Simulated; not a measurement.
How the cohesive energy of antifluorite Rb2S moves with the method

No measured value is used here.

Question: Put these levels in order of the cohesive energy that they give for antifluorite Rb2S, smallest first: LDA, PBE, r²SCAN.

Answer: PBE (2.55 eV/atom), r²SCAN (2.69 eV/atom), LDA (3.00 eV/atom)

Unless a cell is named, each level is at its own relaxed cell (LDA 35.52, PBE 40.04, r²SCAN 39.10 Å³/atom).

Free atoms are spin-polarised, in the lowest state found; at levels without +SOC their spin–orbit coupling is left out.  Each level is taken at its own relaxed cell. Cutoffs differ between the levels. The program's density-functional and Hartree–Fock values are scalar-relativistic unless marked +SOC, with PAW data made under PBE.
